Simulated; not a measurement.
Given:

```
Mg
1.0
    0.00000     3.48399     3.48399
    3.43521     0.04878     3.43521
    3.43521     3.43521     0.04878
Mg
2
Direct
  0.75508   0.74492   0.74492
  0.49492   0.50508   0.50508
```

No spin polarisation.

Calculations: unnamed code, PBE, PAW, cutoff 420 eV, spin-orbit coupling left out. Γ-centred 15×15×15 mesh, Fermi–Dirac width 0.1 eV.

### Question
Predict the band gap.

### Answer
Zero.

### Question
What stress (xx, yy, zz, yz, xz, xy; compression positive) does the calculation give?

### Answer
(0.0, 0.0, 0.0, 0.3, 0.0, 0.0) GPa.

The cells carry an imposed strain or load. Whether these cells are dynamically stable was not tested. Under tensor shear ε_yz = +1.42 % the cell ends below the base's energy or with stress of the wrong sign: the atoms slid into a distortion or the cell is elastically unstable, so the base is not a stable minimum at this level. The cell was made from Mg in the diamond structure (space group Fd-3m, No. 227; a hypothetical phase, not in the database extracts checked) by this change: tensor shear ε_yz = +1.42 %.
